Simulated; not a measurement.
The reference is ZnS in the zinc blende structure (space group F-43m, No. 216).

```yaml
crystal:
  lattice:
    - [0.00000, 2.67832, 2.67832]
    - [2.67832, 0.00000, 2.67832]
    - [2.67832, 2.67832, 0.00000]
  atoms:
    - { symbol: Zn, position: [0.00000, 0.00000, 0.00000] }
    - { symbol: S, position: [0.25000, 0.25000, 0.25000] }
```

Cartesian axes are those of the cell as printed.

Calculations: plane-wave PAW DFT at the PBEsol level (unnamed code 420 eV), spin-orbit coupling left out.

Before the change:

* **Pressure**: -0.01 GPa
* **Band gap**: 2.09 eV

One thing is altered: tensile biaxial strain of 1.50 % in the plane normal to [001], as in epitaxy on a mismatched substrate; the out-of-plane cell vector and the atoms relax.

Question: What happens to the pressure?

Answer: The pressure (mean of the normal stresses, compression positive) falls by 0.885 GPa, from -0.01 GPa to -0.89 GPa.

Question: Estimate the effect on the band gap.

Answer: The band gap decreases by 0.13 eV (2.09 eV → 1.96 eV).

No phonon test of stability was made.
